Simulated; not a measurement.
Start of a relaxation of (GaAs)6/(MgSe)8 zinc blende (110) superlattice on GaAs (MgSe held in this type, which need not be the stable form) (the substrate's cell is 0.1 % off cubic on its mesh, so the two in-plane strains differ):

```xyz
28
Lattice="4.0642 0.0000 0.0000 0.0000 5.7418 0.0000 0.0000 0.0000 29.6508" Properties=species:S:1:pos:R:3 pbc="T T T"
Ga     0.0000     0.0000     0.0000
As     2.0321     1.4354     0.0000
Ga     2.0321     2.8709     2.0321
As     0.0000     4.3063     2.0321
Ga     0.0000     0.0000     4.0642
As     2.0321     1.4354     4.0642
Ga     2.0321     2.8709     6.0963
As     0.0000     4.3063     6.0963
Ga     0.0000     0.0000     8.1283
As     2.0321     1.4354     8.1283
Ga     2.0321     2.8709    10.1604
As     0.0000     4.3063    10.1604
Mg     0.0000     0.0000    12.2676
Se     2.0321     1.4354    12.2676
Mg     2.0321     2.8709    14.4499
Se     0.0000     4.3063    14.4499
Mg     0.0000     0.0000    16.6322
Se     2.0321     1.4354    16.6322
Mg     2.0321     2.8709    18.8145
Se     0.0000     4.3063    18.8145
Mg     0.0000     0.0000    20.9967
Se     2.0321     1.4354    20.9967
Mg     2.0321     2.8709    23.1790
Se     0.0000     4.3063    23.1790
Mg     0.0000     0.0000    25.3613
Se     2.0321     1.4354    25.3613
Mg     2.0321     2.8709    27.5436
Se     0.0000     4.3063    27.5436
```

Computed with PBE (plane waves to 420 eV, PAW). Scalar-relativistic, without spin–orbit coupling. Its k-point mesh 8×6×1, Fermi–Dirac width 0.01 eV.

Held fixed: cell quantities a, b, angles; free forces relaxed under 0.02 eV/Å.

Question: What does it relax into, and how much energy is released?

Answer: The energy falls by 0.354 eV, and the end has space group Pmn2_1, which the start had and the run cannot lower.

```xyz
28
Lattice="4.0642 0.0000 0.0000 0.0000 5.7418 0.0000 0.0000 0.0000 29.8989" Properties=species:S:1:pos:R:3 pbc="T T T"
Ga     0.0000    -0.0423     0.1439
As     2.0321     1.3406     0.0238
Ga     2.0321     2.7070     2.0774
As     0.0000     4.1416     2.0706
Ga     0.0000    -0.1487     4.0971
As     2.0321     1.2865     4.1178
Ga     2.0321     2.7222     6.1483
As     0.0000     4.1574     6.1276
Ga     0.0000    -0.1639     8.1681
As     2.0321     1.2707     8.1748
Ga     2.0321     2.8286    10.1015
As     0.0000     4.2115    10.2216
Mg     0.0000    -0.0027    12.3305
Se     2.0321     1.5629    12.3130
Mg     2.0321     2.9258    14.5311
Se     0.0000     4.4625    14.5713
Mg     0.0000     0.0560    16.7738
Se     2.0321     1.5953    16.7460
Mg     2.0321     2.9247    18.9581
Se     0.0000     4.4640    18.9772
Mg     0.0000     0.0538    21.1863
Se     2.0321     1.5931    21.1672
Mg     2.0321     2.9269    23.3706
Se     0.0000     4.4662    23.3984
Mg     0.0000     0.0550    25.6133
Se     2.0321     1.5916    25.5731
Mg     2.0321     2.8682    27.8139
Se     0.0000     4.4338    27.8314
```
